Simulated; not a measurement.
Results of PBEsol (plane waves, PAW) for antiferromagnetic (type II) rock-salt FeO.

Numerical settings: plane-wave cutoff 500 eV, 16×16×16 k mesh, Fermi–Dirac smearing 0.05 eV, spin-polarised with opposed moments, scalar-relativistic PAW data made under PBE.

Computed at the level's own relaxed cell.

What does this level give for the equilibrium volume per atom, magnetic moment (largest site, within a sphere) and lattice constant a (pseudo-cubic)?


- equilibrium volume per atom: 9.21 Å³/atom
- magnetic moment (largest site, within a sphere): 3.20 μB
- lattice constant a (pseudo-cubic): 4.193 Å

The run finds no gap.

Measured, for comparison: equilibrium volume per atom 10.18 Å³/atom, lattice constant a 4.334 Å (temperature not stated, extrapolated to stoichiometric FeO, cubic cell; as tabulated in Kolorenč and Mitas (2008), arXiv:0712.3610). Computed (rounded) less measured: equilibrium volume per atom -9.5 %, lattice constant a -3.3 %.

Moments are spin moments.

Cost on a shared machine: very roughly 10 core-minutes.
